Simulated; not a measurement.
**Several settings converged on CuAu (P4/mmm, 2 atoms in the cell)**

```yaml
crystal:
  lattice:
    - [2.81400, 0.00000, 0.00000]
    - [0.00000, 2.81400, 0.00000]
    - [0.00000, 0.00000, 3.68835]
  atoms:
    - { symbol: Cu, position: [0.00000, 0.00000, 0.00000] }
    - { symbol: Au, position: [0.50000, 0.50000, 0.50000] }
```

Base method: PBEsol, default PAW files made with PBE (plane waves).

Base settings: basis.ecutwfc = 420 eV; kpoints.mp_grid.grid = 12 12 9; hamiltonian.xc = pbesol; hamiltonian.pseudopotentials = {kind: paw} (the program's default PAW files); scf.occupations.method = fermi_dirac; scf.occupations.width = 0.1 eV.

**Zone-centre phonons against the cutoff**

In this ladder: phonons.method = dfpt.

The mesh stays at the base's, so the ladder's end is converged at best in this setting alone.

Frequencies are those of the unrelaxed cell, without the LO-TO term of polar crystals. The 0.0 at 210 eV is an artefact of the low cutoff: no optical mode comes out with a real, positive frequency there, and only the acoustic zero is left as the highest.

Only quantities that move along the ladder and can be compared are tabulated.

```csv
basis.ecutwfc,highest zone-centre frequency (cm⁻¹)
210 eV,0.0
250 eV,167.8
295 eV,201.3
355 eV,188.4
420 eV,188.0
505 eV,187.9
630 eV,187.8
```

Coarsest basis.ecutwfc that holds the highest zone-centre frequency within 2 cm⁻¹ of the last step, with all finer ones: 355 eV; the step before is off by 14 cm⁻¹.

**The q mesh of the phonons**

In this ladder: kpoints.mp_grid.grid = 12 12 12; phonons.method = dfpt.

Only quantities that move along the ladder and can be compared are tabulated.

Thermal sums run over frequencies interpolated from this q mesh.

```tsv
phonons.qmesh	zero-point energy (meV/atom)	vibrational free energy at 300 K (meV/atom)
1 1 1	18.96	-60.77
2 2 2	21.74	-50.75
3 3 3	21.70	-50.72
```

Coarsest phonons.qmesh that holds the zero-point energy within 0.2 meV/atom of the last step, with all finer ones: 2 2 2; the step before is off by 2.7 meV/atom.

Coarsest phonons.qmesh that holds the vibrational free energy at 300 K within 1 meV/atom of the last step, with all finer ones: 2 2 2; the step before is off by 10 meV/atom.

On the base run: the starting cell has typed, rounded lattice constants, without a prior relaxation at this level. Its lattice was rescaled by up to half a per cent. Spin polarisation is off. In the base run, with a pressure of about -4 GPa the cell is away from its equilibrium volume at this level.

Keys are those of the program.
